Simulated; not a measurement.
For ZrO (model structure, P-62m, No. 189, 6 atoms in the cell), PBE (plane waves, PAW) gives:

```
Property                              Result
------------------------------  ------------
equilibrium lattice constant a       5.312 Å
c axis length                        3.198 Å
bulk modulus                         196 GPa
cohesive energy                 7.30 eV/atom
```

### Question
What does r²SCAN (PAW) give for the same quantities?

### Answer

- lattice constant a: 5.283 Å (decreases by 0.5 %)
- lattice parameter c: 3.194 Å (decreases by 0.1 %)
- bulk modulus: 210 GPa (rises by 7.1 %)
- cohesive energy: 7.17 eV/atom (decreases by 0.13 eV/atom)

Changes are worked out from the printed values.

Unless a cell is named, each level is at its own relaxed cell (PBE 13.02, r²SCAN 12.87 Å³/atom).

Caveats: the bulk modulus is −V dP/dV from two relaxed cells at ±2 % in volume (PBE, r²SCAN). The program's density-functional and Hartree–Fock values are scalar-relativistic unless marked +SOC, with PAW data made under PBE.

A model structure was made by putting elements into a prototype or built by hand; it is no filed structure, need not be a known phase, and can be a saddle point held by its symmetry.
